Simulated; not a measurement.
# AgI: F on a I site

The parent structure is a 16-atom supercell of AgI in the zinc blende structure (space group F-43m, No. 216; a = 6.5763 Å) at its relaxed geometry.

Perturbation: one I atom is replaced by F, atoms relaxed at fixed cell, starting from a slightly rattled geometry.

Computed with r2SCAN (PAW, no SOC). Γ-centred 3×3×3 mesh, Fermi–Dirac width 0.01 eV.

The pressure goes from zero to -1.8 GPa and the largest displacement of a host atom from its site in the perfect cell is 0.36 Å. The mean distance from the defect site to its nearest host atoms decreases by 0.66 bohr (5.38 bohr → 4.72 bohr).

The magnetic state is the one reached from the starting moments; the real material's order can differ, and small cells can't hold many antiferromagnetic ones. In so small a cell the defect repeats every few ångströms: this is an ordered compound, not a dilute defect. Seeded moments were not kept for F on a I site. The defect cell is spin-polarised and ends with 0.0 μB.
